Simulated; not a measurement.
**By hand: surface energy of the AlMo2N(0001) slab, the mean of its two faces**

We look at the surface energy of the AlMo2N(0001) slab, the mean of its two faces. Reaction: 4 AlMo2N (P6₃/mmc) → cell A.

A: a slab of AlMo2N (P6₃/mmc) cut along (0001), 16 atoms, hexagonal cell of 2.86 Å (7.1 Å²), symmetry P3m1, 26.9 Å thick under 16 Å of vacuum, in-plane vectors held at the crystal's; planes from bottom to top: (Al | Mo | N | Mo) × 4, its two faces unlike (dipole correction applied); all atoms within 0.5 Å of the crystal's sites, so no reconstruction; the host is a structure built by hand that this text hasn't matched to a measured one; spin state with PBE: run without spin.

Method: PAW, neutral cells at 0 K with nuclei at rest, on structures from PBE. The program runs with its default PAW set. Other levels take these structures. The lattices are those relaxed with PBE, so at other levels the solids can be strained. A dispersion term (D3(BJ), or D4 for r2SCAN) was computed beside these levels and is taken off wherever the name lacks it. No Hubbard U is applied.

Total energies of the cells in eV, at zero smearing width. They compare only within one column; the weights balance every element.

```csv
cell,atoms,weight,r2SCAN
A: AlMo2N(0001) slab,16,+1,-43443.70774
AlMo2N (P6₃/mmc),8,−2,-21723.00680
```

r2SCAN: (-43443.70774) − 2 × (-21723.00680) = 2.3059 eV; dividing by 2 × 7.086 Å² and converting at 16.022 J/m² per eV/Å² gives 2.61 J/m².
